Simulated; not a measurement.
A geometry from early in the relaxation of the (11-22) surface of hcp Os in its 1x1 cell, outermost plane spacing 1.16 Å in the ideal cut.

```
CELL_PARAMETERS angstrom
      4.77047     0.00000     0.00000
      0.00000     5.14565     0.00000
      0.00000     0.00000    26.50000
ATOMIC_POSITIONS crystal
  Os 0.33333 0.82162 0.30247
  Os 0.16667 0.32162 0.30247
  Os 0.83333 0.96487 0.34636
  Os 0.66667 0.46487 0.34636
  Os 0.33333 0.10812 0.39026
  Os 0.16667 0.60812 0.39026
  Os 0.83333 0.25137 0.43416
  Os 0.66667 0.75137 0.43416
  Os 0.33333 0.39462 0.47805
  Os 0.16667 0.89462 0.47805
  Os 0.83333 0.53787 0.52195
  Os 0.66667 0.03787 0.52195
  Os 0.33333 0.68111 0.56584
  Os 0.16667 0.18112 0.56584
  Os 0.83333 0.82436 0.60974
  Os 0.66667 0.32436 0.60974
  Os 0.33333 0.96761 0.65364
  Os 0.16667 0.46761 0.65364
  Os 0.83333 0.11086 0.69753
  Os 0.66667 0.61086 0.69753
```

Set-up: 20 atoms, 10.5 Å thick at the start (thin: gaps and levels are the slab's own); mesh 8x7x1; 0.1 eV smearing; dipole correction on; one frame; held to the start's symmetry, so lower structures may exist; no spin, no spin-orbit, no U.

Q: Which of the free atoms feel forces over three tenths of the largest in PBE run with an electronic-structure code, and what are they?

A: 

```tsv
atom	Fx (eV/Å)	Fy	Fz
Os1	-0.49	0.02	1.78
Os2	0.49	0.02	1.78
Os19	-0.49	-0.02	-1.78
Os20	0.49	-0.02	-1.78
Os5	0.37	0.18	-0.98
Os6	-0.37	0.18	-0.98
Os15	0.37	-0.18	0.98
Os16	-0.37	-0.18	0.98
```
